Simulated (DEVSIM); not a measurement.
Structure: TiN/HfO2/p-Si capacitor, at 300 K.

| layer (left to right) | material | thickness (nm) | Na (cm⁻³) |
|---|---|---|---|
| 1 | HfO2 | 15.0 | - |
| 2 | Si | 4300 | 9e14 |

Metal gate on the left, work function 4.7 eV. Fixed charge at the semiconductor interface 0 cm⁻² (in units of +e); no interface traps.

The device is made up for the run: typed textbook-type constants, with dimensions and the other settings drawn at random. Values at 300 K.

| parameter | HfO2 | Si |
|---|---|---|
| gap (eV) | 5.7 | 1.124 |
| affinity (eV) | 2.5 | 4.05 |
| permittivity | 22 | 11.7 |
| Nc (cm⁻³) | - | 2.86e19 |
| Nv (cm⁻³) | - | 3.1e19 |

Model (solved in DEVSIM): 1D Poisson equation in equilibrium, Boltzmann statistics, complete ionisation; no quantum confinement or tunnelling. Metal contacts follow the ideal Schottky-Mott rule: no Fermi-level pinning, no interface dipoles.

Problem. Tabulate band edges, carrier densities and field at 0.2 V on the gate.

Solution. Energies count from the Fermi level of the right contact; mesh points crowd at the junctions.

```
x (μm)    Ec (eV)  Ev (eV)  n (cm⁻³)  p (cm⁻³)  field (V/cm)
--------  -------  -------  --------  --------  ------------
0.000       2.000   -3.700     < 1e2     < 1e2          5400
0.001439    2.001   -3.699     < 1e2     < 1e2          5400
0.004376    2.002   -3.698     < 1e2     < 1e2          5400
0.009513    2.005   -3.695     < 1e2     < 1e2          5400
0.01378     2.007   -3.693     < 1e2     < 1e2          5400
0.01508     0.458   -0.666    5.7e11     2.0e8         10000
0.01674     0.460   -0.664    5.4e11     2.2e8         10000
0.02301     0.466   -0.658    4.2e11     2.8e8         10000
0.03523     0.478   -0.646    2.6e11     4.4e8          9900
0.06374     0.506   -0.618    9.1e10     1.3e9          9500
0.1302      0.566   -0.558     8.9e9    1.3e10          8500
0.3822      0.737   -0.387     1.2e7    9.8e12          5000
0.8732      0.848   -0.276    170000    7.0e14           450
2.018       0.854   -0.270    130000    9.0e14           ≈ 0
3.538       0.854   -0.270    130000    9.0e14           ≈ 0
3.982       0.854   -0.270    130000    9.0e14           ≈ 0
4.178       0.854   -0.270    130000    9.0e14           ≈ 0
4.257       0.854   -0.270    130000    9.0e14           ≈ 0
4.297       0.854   -0.270    130000    9.0e14           ≈ 0
4.308       0.854   -0.270    130000    9.0e14           ≈ 0
4.313       0.854   -0.270    130000    9.0e14           ≈ 0
4.315       0.854   -0.270    130000    9.0e14           ≈ 0
```
